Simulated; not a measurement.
Starting structure for the (115) surface of silicon, 2 pairs of surface atoms bonded, B on one of 6 surface atoms (three bonds, no cap there), H on every dangling bond elsewhere (bottom of the slab: built like the top, H on every dangling bond, free).

```yaml
crystal:
  lattice:
    - [7.73575, 0.00000, 0.00000]
    - [1.93394, 10.04903, 0.00000]
    - [0.00000, 0.00000, 31.50000]
  atoms:
    - { symbol: Si, position: [0.10077, 0.00000, 0.30366] }
    - { symbol: Si, position: [0.39923, 0.00000, 0.30366] }
    - { symbol: Si, position: [0.44444, 0.22222, 0.32873] }
    - { symbol: Si, position: [0.94444, 0.22222, 0.32873] }
    - { symbol: Si, position: [0.19336, 0.62963, 0.33708] }
    - { symbol: Si, position: [0.49182, 0.62963, 0.33708] }
    - { symbol: Si, position: [0.53704, 0.85185, 0.36215] }
    - { symbol: Si, position: [0.03704, 0.85185, 0.36215] }
    - { symbol: Si, position: [0.18519, 0.25926, 0.37050] }
    - { symbol: Si, position: [0.68519, 0.25926, 0.37050] }
    - { symbol: Si, position: [0.62963, 0.48148, 0.39557] }
    - { symbol: Si, position: [0.12963, 0.48148, 0.39557] }
    - { symbol: Si, position: [0.27778, 0.88889, 0.40392] }
    - { symbol: Si, position: [0.77778, 0.88889, 0.40392] }
    - { symbol: Si, position: [0.72222, 0.11111, 0.42898] }
    - { symbol: Si, position: [0.22222, 0.11111, 0.42898] }
    - { symbol: Si, position: [0.37037, 0.51852, 0.43734] }
    - { symbol: Si, position: [0.87037, 0.51852, 0.43734] }
    - { symbol: Si, position: [0.81481, 0.74074, 0.46240] }
    - { symbol: Si, position: [0.31481, 0.74074, 0.46240] }
    - { symbol: Si, position: [0.46296, 0.14815, 0.47076] }
    - { symbol: Si, position: [0.96296, 0.14815, 0.47076] }
    - { symbol: Si, position: [0.90741, 0.37037, 0.49582] }
    - { symbol: Si, position: [0.40741, 0.37037, 0.49582] }
    - { symbol: Si, position: [0.55556, 0.77778, 0.50418] }
    - { symbol: Si, position: [0.05556, 0.77778, 0.50418] }
    - { symbol: Si, position: [0.00000, 0.00000, 0.52924] }
    - { symbol: Si, position: [0.50000, 0.00000, 0.52924] }
    - { symbol: Si, position: [0.64815, 0.40741, 0.53760] }
    - { symbol: Si, position: [0.14815, 0.40741, 0.53760] }
    - { symbol: Si, position: [0.09259, 0.62963, 0.56266] }
    - { symbol: Si, position: [0.59259, 0.62963, 0.56266] }
    - { symbol: Si, position: [0.74074, 0.03704, 0.57102] }
    - { symbol: Si, position: [0.24074, 0.03704, 0.57102] }
    - { symbol: Si, position: [0.18519, 0.25926, 0.59608] }
    - { symbol: Si, position: [0.68519, 0.25926, 0.59608] }
    - { symbol: Si, position: [0.83333, 0.66667, 0.60443] }
    - { symbol: Si, position: [0.33333, 0.66667, 0.60443] }
    - { symbol: Si, position: [0.27778, 0.88889, 0.62950] }
    - { symbol: Si, position: [0.77778, 0.88889, 0.62950] }
    - { symbol: Si, position: [0.92593, 0.29630, 0.63785] }
    - { symbol: Si, position: [0.42593, 0.29630, 0.63785] }
    - { symbol: B, position: [0.26960, 0.51852, 0.66292] }
    - { symbol: Si, position: [0.97114, 0.51852, 0.66292] }
    - { symbol: Si, position: [0.01852, 0.92593, 0.67127] }
    - { symbol: Si, position: [0.51852, 0.92593, 0.67127] }
    - { symbol: Si, position: [0.36219, 0.14815, 0.69634] }
    - { symbol: Si, position: [0.06373, 0.14815, 0.69634] }
    - { symbol: H, position: [0.05354, 0.97582, 0.25920] }
    - { symbol: H, position: [0.45856, 0.97582, 0.25920] }
    - { symbol: H, position: [0.42130, 0.31479, 0.29218] }
    - { symbol: H, position: [0.92130, 0.31479, 0.29218] }
    - { symbol: H, position: [0.14613, 0.60545, 0.29262] }
    - { symbol: H, position: [0.55115, 0.60545, 0.29262] }
    - { symbol: H, position: [0.91182, 0.54270, 0.70738] }
    - { symbol: H, position: [0.04166, 0.83336, 0.70782] }
    - { symbol: H, position: [0.54166, 0.83336, 0.70782] }
    - { symbol: H, position: [0.40943, 0.17233, 0.74080] }
    - { symbol: H, position: [0.00441, 0.17233, 0.74080] }
```

Method: PBE (plane waves to 420 eV, PAW).

Set-up: 59 atoms, 15.2 Å thick at the start with caps and adatoms; mesh 4x3x1; 0.025 eV smearing; dipole correction on; 8 atoms held, the rest relaxed; no symmetry held; no spin, no spin-orbit, no U. Held atoms (counted from 1): 21, 22, 23, 24, 25, 26, 27, 28.

Question: Which atoms move most when this structure relaxes, how far, and what energy is gained?

Answer: the energy falls by 3.75 eV; 2 B–Si bonds formed. It is one candidate, not shown to be the stable structure of the face. Moves over a fifth of the largest (Å, atoms counted from 1):

```json
[
 {"atom": "B43", "Δx": "-0.08", "Δy": "-0.18", "Δz": "-0.75"},
 {"atom": "H55", "Δx": "0.40", "Δy": "0.06", "Δz": "-0.20"},
 {"atom": "H58", "Δx": "0.16", "Δy": "0.18", "Δz": "-0.27"},
 {"atom": "Si44", "Δx": "0.21", "Δy": "-0.04", "Δz": "-0.25"},
 {"atom": "H59", "Δx": "-0.17", "Δy": "0.17", "Δz": "-0.20"},
 {"atom": "H49", "Δx": "-0.19", "Δy": "-0.10", "Δz": "0.20"},
 {"atom": "H53", "Δx": "-0.19", "Δy": "-0.10", "Δz": "0.20"},
 {"atom": "H50", "Δx": "0.16", "Δy": "-0.13", "Δz": "0.18"},
 {"atom": "Si47", "Δx": "0.02", "Δy": "0.09", "Δz": "-0.23"},
 {"atom": "H57", "Δx": "-0.07", "Δy": "0.22", "Δz": "0.06"},
 {"atom": "Si42", "Δx": "-0.13", "Δy": "0.18", "Δz": "-0.05"},
 {"atom": "H54", "Δx": "0.13", "Δy": "-0.08", "Δz": "0.15"},
 {"atom": "Si48", "Δx": "-0.08", "Δy": "0.03", "Δz": "-0.16"},
 {"atom": "Si1", "Δx": "-0.06", "Δy": "0.04", "Δz": "0.15"},
 {"atom": "Si5", "Δx": "-0.07", "Δy": "0.04", "Δz": "0.15"},
 {"atom": "Si38", "Δx": "-0.05", "Δy": "-0.16", "Δz": "0.04"}
]
```

Path of the relaxation:

| step | E − E_final (eV) | largest force component (eV/Å) |
|---|---|---|
| 1 | 3.753 | 3.477 |
| 2 | 1.864 | 2.637 |
| 3 | 0.722 | 1.363 |
| 4 | 0.206 | 0.306 |
| 5 | 0.021 | 0.106 |
| 6 | 0.004 | 0.207 |
| 7 | 0.001 | 0.070 |
| 8 | 0.000 | 0.007 |
